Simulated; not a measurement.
The parent structure is Cs2NaScCl6 (space group Fm-3m, No. 225; a = 10.513 Å; a cell from a computed database, its experimental status unchecked). Axes: x, y, z lie along the cube axes.

Method: r2SCAN (plane waves to 500 eV, PAW, without spin-orbit coupling), earlier PAW set.

Base values:

| Quantity | Result |
|---|---|
| Valence-band top at Γ | 0.00, 0.00, 0.00 eV |
| Band gap | 4.39 eV |

The change: the cell is stretched by 0.68 % along y with no lateral relaxation, atoms relaxed at fixed cell.

Task: What happens to the stress, largest internal atomic displacement, valence-band top at Γ and band gap?

Result: The stress (xx, yy, zz, yz, xz, xy; compression positive) comes out as (-0.08, -0.29, -0.08, 0.00, 0.00, 0.00) GPa; the largest internal atomic displacement amounts to 0.010 Å; the valence-band top at Γ (three highest levels, from the VBM) changes from 0.00, 0.00, 0.00 eV to 0.00, -0.01, -0.01 eV; the band gap drops by 0.01 eV, from 4.39 eV to 4.38 eV.

The cells carry an imposed strain or load. Stability against distortions was not tested. The final runs are not spin-polarised.

The program is a code for electronic structure.
